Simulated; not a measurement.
A structure of (Hf,Si)O2 alloy cell Hf3O8Si (tetragonal zirconia type start) off equilibrium:

```xyz
24
Lattice="3.5786 3.5354 -0.0022 -3.5027 3.4594 -0.0008 -0.0020 -0.0044 10.3278" Properties=species:S:1:pos:R:3 pbc="T T T"
Hf     1.7650     1.7762     2.4798
Si     1.7718     1.7686     7.8073
Hf    -1.7798     1.7413     2.6594
Hf    -1.7660     1.7312     7.7973
Si    -0.0152     0.0072    -0.0432
Hf    -0.0223     0.0013     5.2850
Hf     0.0226     3.5048    -0.0312
Hf     0.0134     3.5025     5.1094
O     -1.3116     3.4235     1.5958
O     -1.8976     3.8440     6.8807
O      1.3585     3.5915     1.5952
O      1.9440     3.1529     6.8829
O     -1.8031     3.4715     4.1644
O     -2.0919     3.1332     9.4479
O      1.8315     3.5608     4.1683
O      2.1312     3.8638     9.4484
O      0.1600     1.3942     0.8775
O     -0.4320     1.8146     6.1690
O     -0.1092     5.6207     0.8831
O      0.4756     5.1869     6.1711
O      0.0426     1.7915     3.5945
O      0.3412     2.0982     8.6407
O     -0.0165     5.2408     3.6022
O     -0.3032     4.8996     8.6455
```

Calculation: PBE (plane waves to 420 eV, PAW). Spin–orbit coupling is left out. Its k-point mesh 5×5×2, Fermi–Dirac width 0.01 eV.

Problem. What forces act on the atoms (eV/Å, in the order given), and what is the pressure?

Solution. 
```csv
atom,Fx,Fy,Fz
Hf1,0.018,0.004,-0.054
Si2,0.018,0.004,0.158
Hf3,0.023,0.013,-0.114
Hf4,-0.025,0.002,0.119
Si5,0.003,0.003,-0.123
Hf6,0.002,-0.013,0.046
Hf7,-0.009,0.003,-0.122
Hf8,-0.003,0.009,0.111
O9,-0.060,0.026,0.169
O10,0.000,-0.077,-0.075
O11,0.036,-0.030,0.159
O12,-0.012,0.110,-0.073
O13,0.134,0.018,-0.027
O14,-0.015,0.096,0.020
O15,-0.143,-0.048,-0.041
O16,0.032,-0.091,0.030
O17,-0.015,0.086,0.061
O18,0.042,-0.006,-0.170
O19,0.014,-0.097,0.087
O20,-0.051,0.012,-0.179
O21,-0.140,-0.048,0.043
O22,0.030,-0.117,-0.027
O23,0.144,0.021,0.045
O24,-0.024,0.118,-0.043
```

Pressure: 1.74 GPa.
